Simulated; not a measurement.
Time series of an NVE run of MoSi2 (C11b type), cell Si36Mo18, started from the crystal, held near 10 GPa [in the run: it stayed crystalline; density 6.44 g/cm³, volume -3 % from the start crystal's]. These are PBE (plane waves, PAW) values and carry that method's errors. Free energies are counted from the first row's. On the run's last frame a denser k-mesh moved the forces by 0.055 eV/Å rms, the static pressure by 0.14 GPa and the free energy by 3 meV/atom, which is about how far such values are converged.

```json
[
 {"t (fs)": "0.0", "F − F0 (eV)": "0.000", "E_kin (eV)": "2.235", "P (GPa)": "9.88"},
 {"t (fs)": "84.0", "F − F0 (eV)": "0.002", "E_kin (eV)": "2.234", "P (GPa)": "10.01"},
 {"t (fs)": "168.0", "F − F0 (eV)": "0.144", "E_kin (eV)": "2.092", "P (GPa)": "10.06"},
 {"t (fs)": "252.0", "F − F0 (eV)": "0.266", "E_kin (eV)": "1.971", "P (GPa)": "9.96"},
 {"t (fs)": "336.0", "F − F0 (eV)": "0.375", "E_kin (eV)": "1.862", "P (GPa)": "9.84"},
 {"t (fs)": "420.0", "F − F0 (eV)": "0.339", "E_kin (eV)": "1.898", "P (GPa)": "9.72"},
 {"t (fs)": "504.0", "F − F0 (eV)": "0.361", "E_kin (eV)": "1.877", "P (GPa)": "9.87"},
 {"t (fs)": "588.0", "F − F0 (eV)": "0.028", "E_kin (eV)": "2.208", "P (GPa)": "9.82"},
 {"t (fs)": "672.0", "F − F0 (eV)": "0.256", "E_kin (eV)": "1.981", "P (GPa)": "10.19"},
 {"t (fs)": "756.0", "F − F0 (eV)": "0.280", "E_kin (eV)": "1.956", "P (GPa)": "10.11"},
 {"t (fs)": "840.0", "F − F0 (eV)": "-0.011", "E_kin (eV)": "2.246", "P (GPa)": "9.82"},
 {"t (fs)": "924.0", "F − F0 (eV)": "0.234", "E_kin (eV)": "2.002", "P (GPa)": "9.85"},
 {"t (fs)": "1008.0", "F − F0 (eV)": "0.457", "E_kin (eV)": "1.780", "P (GPa)": "9.84"},
 {"t (fs)": "1092.0", "F − F0 (eV)": "0.263", "E_kin (eV)": "1.974", "P (GPa)": "9.76"},
 {"t (fs)": "1176.0", "F − F0 (eV)": "0.015", "E_kin (eV)": "2.221", "P (GPa)": "9.83"},
 {"t (fs)": "1260.0", "F − F0 (eV)": "-0.068", "E_kin (eV)": "2.303", "P (GPa)": "9.91"},
 {"t (fs)": "1344.0", "F − F0 (eV)": "-0.046", "E_kin (eV)": "2.282", "P (GPa)": "9.88"},
 {"t (fs)": "1428.0", "F − F0 (eV)": "0.091", "E_kin (eV)": "2.144", "P (GPa)": "9.92"},
 {"t (fs)": "1512.0", "F − F0 (eV)": "0.528", "E_kin (eV)": "1.710", "P (GPa)": "9.95"},
 {"t (fs)": "1596.0", "F − F0 (eV)": "-0.082", "E_kin (eV)": "2.317", "P (GPa)": "9.67"},
 {"t (fs)": "1680.0", "F − F0 (eV)": "0.039", "E_kin (eV)": "2.197", "P (GPa)": "9.86"},
 {"t (fs)": "1764.0", "F − F0 (eV)": "0.321", "E_kin (eV)": "1.916", "P (GPa)": "9.98"},
 {"t (fs)": "1848.0", "F − F0 (eV)": "-0.028", "E_kin (eV)": "2.264", "P (GPa)": "9.85"},
 {"t (fs)": "1932.0", "F − F0 (eV)": "0.424", "E_kin (eV)": "1.813", "P (GPa)": "9.94"},
 {"t (fs)": "2016.0", "F − F0 (eV)": "0.311", "E_kin (eV)": "1.926", "P (GPa)": "9.89"},
 {"t (fs)": "2100.0", "F − F0 (eV)": "0.048", "E_kin (eV)": "2.188", "P (GPa)": "9.90"},
 {"t (fs)": "2184.0", "F − F0 (eV)": "0.465", "E_kin (eV)": "1.772", "P (GPa)": "10.13"},
 {"t (fs)": "2268.0", "F − F0 (eV)": "0.401", "E_kin (eV)": "1.835", "P (GPa)": "10.07"},
 {"t (fs)": "2352.0", "F − F0 (eV)": "0.189", "E_kin (eV)": "2.047", "P (GPa)": "9.83"},
 {"t (fs)": "2436.0", "F − F0 (eV)": "0.053", "E_kin (eV)": "2.183", "P (GPa)": "9.54"},
 {"t (fs)": "2520.0", "F − F0 (eV)": "0.338", "E_kin (eV)": "1.898", "P (GPa)": "9.90"}
]
```

### Question
Estimate the mean temperature and pressure of the run and judge its energy conservation.

### Answer
With 3N − 3 = 159 degrees of freedom, T = 2⟨E_kin⟩/((3N − 3)k_B) = 290 K over all steps; mean pressure 9.92 GPa; F + E_kin drifts by 0.00 meV/atom per ps, negligible against the kinetic energy of 37 meV/atom.
